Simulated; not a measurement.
**The (10-10) surface of hexagonal MoN in its 1x1 cell (cut with top plane 2 N, bottom plane 2 N), outermost plane spacing 0.83 Å in the ideal cut (one of several cuts of this face), with 4 N a cell over the bulk's ratio**

All values below come from PBE (plane waves to 420 eV, PAW).

Set-up: cut from a hexagonal stacking variant of MoN with a = 2.86 Å and c = 11.40 Å, not the known δ-MoN structure; 36 atoms, Mo16N20, 10.7 Å thick at the start; mesh 13x4x1; 0.1 eV smearing; dipole correction on; all atoms relaxed; held to the start's symmetry, so lower structures may exist; no spin, no spin-orbit, no U.

The work function of the top face is 6.14 eV, the energy released by relaxation is 6.18 eV and the cost is around 40 core-minutes (rough).
